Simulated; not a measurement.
Ru wires along [11-20]

Method: PBE (plane waves to 420 eV, PAW). Each body is periodic along its axis alone, with about 11 Å of vacuum beside it. Idealised models, cut from the bulk lattice, then relaxed, the length of the period included. Each keeps the symmetry and the number of atoms a period of its start, and lower forms weren't sought.

| body | atoms per Å | x = (atoms per Å)^(−1/2) | energy over the bulk (meV/atom) |
|---|---|---|---|
| 7 atoms a period | 2.68 | 0.6108 | 1559 |
| 9 atoms a period | 3.41 | 0.5415 | 1321 |
| 19 atoms a period | 7.15 | 0.3740 | 943 |
| 43 atoms a period | 16.00 | 0.2500 | withheld |

### Question
Fit a straight line in x to the 3 rows given and predict the withheld one.

### Answer
The share of surface atoms in a wire goes as one over its width, and the width as the root of the atoms per length. Least squares through the means (x̄ = 0.5088, ȳ = 1274.3) gives y = -18 + 2540 x, which misses the given rows by 36 meV/atom at most. At x = 0.2500 it predicts 617 meV/atom, outside the fitted range. The calculation gives 629 meV/atom, so the line is off by -12 meV/atom.
